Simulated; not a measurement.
## Pressure series in CaIrO3

Base system: CaIrO$_{3}$ (space group Cmcm, No. 63; a = 3.173 Å, b = 9.671 Å, c = 7.247 Å).

Cell and atoms are relaxed at each pressure.

Calculations: Kohn–Sham DFT with the PBEsol functional, run with PAW and 420 eV plane waves, no spin-orbit coupling.

Notes on the quantities. enthalpy: H = E + PV relative to the base's energy.

```tsv
case	enthalpy	volume per atom
base	–	11.12 Å³
pressure −2 GPa	-0.14 eV/atom	11.25 Å³
pressure −1 GPa	-0.07 eV/atom	11.19 Å³
pressure 0.3 GPa	+0.02 eV/atom	11.10 Å³
pressure 0.7 GPa	+0.05 eV/atom	11.08 Å³
pressure 1.5 GPa	+0.10 eV/atom	11.03 Å³
pressure 3 GPa	+0.21 eV/atom	10.94 Å³
pressure 5 GPa	+0.34 eV/atom	10.82 Å³
pressure 7.5 GPa	+0.51 eV/atom	10.69 Å³
pressure 10 GPa	+0.68 eV/atom	10.57 Å³
```

Load acts through the strain it causes; cell and atoms are relaxed under it. No phonon test of stability was made. Competing high-pressure phases were not computed. No Hubbard U is applied, and correlation can decide whether such a compound is a metal. All final runs are without spin polarisation.
